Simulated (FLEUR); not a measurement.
Worked example: self-consistent single point of Tl (P6_3/mmc, 2 atoms in the cell) in FLEUR.

Method of the run: PBE, all-electron FLAPW (FLEUR), scalar-relativistic valence with spin-orbit coupling in second variation in FLEUR.

```
CELL_PARAMETERS angstrom
      3.56099     0.00000     0.00000
     -1.78050     3.08391     0.00000
      0.00000     0.00000     5.74933
ATOMIC_POSITIONS crystal
  Tl 0.33333 0.66667 0.25000
  Tl 0.66667 0.33333 0.75000
```

Reference input (self-consistent single point, DFT, PBE, all-electron FLAPW (FLEUR), scalar-relativistic valence): Kmax = 3.8 1/bohr; GmaxXC = 11.4 1/bohr; xcFunctional = pbe; jspins = 1; l_soc = F; mode = gauss; fermiSmearingEnergy = 0.00999582 Htr; mesh (inpgen div1-3) = 7 7 4; inpgen gamma flag = true; Gmax = 11.4 1/bohr; numbands = 0; maxIterBroyd = 99. This run's input differs from it in these lines:

```diff
@@ -15,2 +15,3 @@
 &kpt div1=7 div2=7 div3=4 gamma=t /
+&soc 0.0 0.0 /
 &end /
@@ -28,5 +29,5 @@
       <magnetism jspins="1"/>
-      <soc l_soc="F" theta="0.0" phi="0.0" spav="F"/>
+      <soc l_soc="T" theta="0.0" phi="0.0" spav="F"/>
       <expertModes spex="0" secvar="F"/>
-      <geometryOptimization l_f="T" forcealpha="1.0" forcemix="BFGS" epsdisp="0.00001" epsforce="0.00001"/>
+      <geometryOptimization l_f="F" forcealpha="1.0" forcemix="BFGS" epsdisp="0.00001" epsforce="0.00001"/>
       <ldaU l_linMix="F" mixParam="0.05" spinf="1.0"/>
```

The program printed (abridged):

```
 Iteration:     1   Distance:       5.18983211 me/bohr^3
 Iteration:     2   Distance:       4.85112120 me/bohr^3
 Iteration:     3   Distance:       1.25038603 me/bohr^3
 Iteration:     4   Distance:       0.28030266 me/bohr^3
 Iteration:     5   Distance:       0.25841074 me/bohr^3
   [... 3 lines left out ...]
 Iteration:     9   Distance:       0.00048986 me/bohr^3
 Iteration:    10   Distance:       0.00014602 me/bohr^3
 Iteration:    11   Distance:       0.00004024 me/bohr^3
 Iteration:    12   Distance:       0.00000187 me/bohr^3
 Run finished successfully
 Stop message:
   all done

[file out, last iteration]
             iter=     12
[...]
          total density-effective poten   -7.2089015403E+04
          total charge density-energy d   -7.6403681522E+02
 Updated energy parameters for spin:           1
[...]
 fermi energy and band-weighting factors:
   [... 8 lines left out ...]

[...]
FERMIE:
          first approx. to ef    (T=0)  :   0.229254 htr   (energy of the highest occ. eigenvalue)
          number of occ. states  (T=0)  :        699
          first approx. to seigv (T=0)  :  -6.431300 htr
          sum of weights of occ. states :  26.020408
          sum of semicore charge        :   0.000000 e
          fermi energy=   0.22765 har   work function=  -6.19459 ev
          number of valence electrons=  52.00000
   [... lines left out ...]
          total moment                 =     0.00000
 Direct bandgap for spin            1 :    2.6645718137193575E-002  Htr
 ---->    free energy=                    -40577.8528063450 htr
   [... lines left out ...]
 TOTAL FORCE FOR ATOM TYPE=  1  X=  3.365   Y= -1.943   Z=  2.716
                       FX_TOT= 0.000000 FY_TOT= 0.000000 FZ_TOT= 0.000000
No new postions, force convergence required= 0.00001; max force distance= 0.00000
---->    distance of charge densities for spin  1                 it=   12:     0.000002 me/bohr**3
GENERALIZED ANDERSON MIXING: alpha=   0.05000 History-length=11
     ******* it= 12  is completed********
```

The run converged in 12 iterations. 

The starting cell comes from a database of computed structures (which also holds hypothetical and non-ambient phases and stackings), without a prior relaxation at this level. Its lattice was rescaled by a random factor within 2.5 % of one. Values depend on the basis (sphere radii, cutoffs, local orbitals), which need not be converged. The log's line on a gap gives a spacing of levels on this mesh, which the program prints for metals too.

These are the values that this program gave, and no reference: the basis lacks p1/2 orbitals, which heavy p elements need under spin-orbit coupling.
